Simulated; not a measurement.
Start from Cs2AgBiBr6 (space group Fm-3m, No. 225; a = 11.479 Å). Axes: x, y, z lie along the cube axes.

Calculations: PBE (plane waves to 420 eV, PAW, scalar-relativistic without spin-orbit coupling).

Base values:

The smallest direct gap is 2.30 eV.

Perturbation: a pure shear with ε_xy = ε_yx = 0.0120; the atoms relax in the strained cell.

**Question.** What happens to the stress?

**Answer.** The stress (xx, yy, zz, yz, xz, xy; compression positive) is (0.00, 0.00, -0.01, 0.00, 0.00, -0.16) GPa.

**Question.** What does the calculation give for the smallest direct gap after the change?

**Answer.** The smallest direct gap drops by 0.02 eV (2.30 eV → 2.28 eV).

**Question.** Estimate the effect on the energy relative to the base.

**Answer.** The energy goes up by 0.4 meV/atom.

Spin-orbit coupling, missing from the scalar runs, can matter with Bi. Whether these cells are dynamically stable was not tested.

The program is a code for electronic structure.
